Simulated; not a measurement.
A 65-atom cell of C interstitial in rock-salt TiC, charge 0, off equilibrium (a step of a relaxation). The numbers are results of PBE, PAW (plane waves to 420 eV), not measurements. 4×4×4 shifted k-points, no spin polarisation. The relaxation began from host sites. No random moves were made, so the site's symmetry is held. Other starts of this defect can end lower.

```
65
Lattice="8.666 0.000 0.000 0.000 8.666 0.000 0.000 0.000 8.666" Properties=species:S:1:pos:R:3 pbc="T T T"
Ti    -0.144    -0.144    -0.144
Ti    -0.144     2.311     2.311
Ti     2.311    -0.144     2.311
Ti     2.311     2.311    -0.144
C      0.080     0.080     2.086
C      0.080     2.086     0.080
C      2.086     0.080     0.080
C      2.086     2.086     2.086
Ti     0.006     0.006     4.337
Ti     0.006     2.160     6.496
Ti     2.160     0.006     6.496
Ti     2.160     2.160     4.337
C     -0.016    -0.016     6.460
C     -0.016     2.182     4.372
C      2.182    -0.016     4.372
C      2.182     2.182     6.460
Ti     0.006     4.337     0.006
Ti     0.006     6.496     2.160
Ti     2.160     4.337     2.160
Ti     2.160     6.496     0.006
C     -0.016     4.372     2.182
C     -0.016     6.460    -0.016
C      2.182     4.372    -0.016
C      2.182     6.460     2.182
Ti    -0.007     4.354     4.354
Ti    -0.007     6.479     6.479
Ti     2.174     4.354     6.479
Ti     2.174     6.479     4.354
C      0.006     4.322     6.510
C      0.006     6.510     4.322
C      2.161     4.322     4.322
C      2.161     6.510     6.510
Ti     4.337     0.006     0.006
Ti     4.337     2.160     2.160
Ti     6.496     0.006     2.160
Ti     6.496     2.160     0.006
C      4.372    -0.016     2.182
C      4.372     2.182    -0.016
C      6.460    -0.016    -0.016
C      6.460     2.182     2.182
Ti     4.354    -0.007     4.354
Ti     4.354     2.174     6.479
Ti     6.479    -0.007     6.479
Ti     6.479     2.174     4.354
C      4.322     0.006     6.510
C      4.322     2.161     4.322
C      6.510     0.006     4.322
C      6.510     2.161     6.510
Ti     4.354     4.354    -0.007
Ti     4.354     6.479     2.174
Ti     6.479     4.354     2.174
Ti     6.479     6.479    -0.007
C      4.322     4.322     2.161
C      4.322     6.510     0.006
C      6.510     4.322     0.006
C      6.510     6.510     2.161
Ti     4.325     4.325     4.325
Ti     4.325     6.508     6.508
Ti     6.508     4.325     6.508
Ti     6.508     6.508     4.325
C      4.341     4.341     6.492
C      4.341     6.492     4.341
C      6.492     4.341     4.341
C      6.492     6.492     6.492
C      1.083     1.083     1.083
```

Problem. Which atoms (counted from 1) feel the largest forces, and how much energy is still released from this step to the end of the relaxation?

Solution. 
| atom | Fx | Fy | Fz | size (eV/Å) |
|---|---|---|---|---|
| C8 | -0.37 | -0.37 | -0.37 | 0.64 |
| C7 | -0.37 | 0.37 | 0.37 | 0.64 |
| C6 | 0.37 | -0.37 | 0.37 | 0.64 |
| C5 | 0.37 | 0.37 | -0.37 | 0.64 |
From this step to the end, relaxation lowers the energy by a further 0.085 eV.
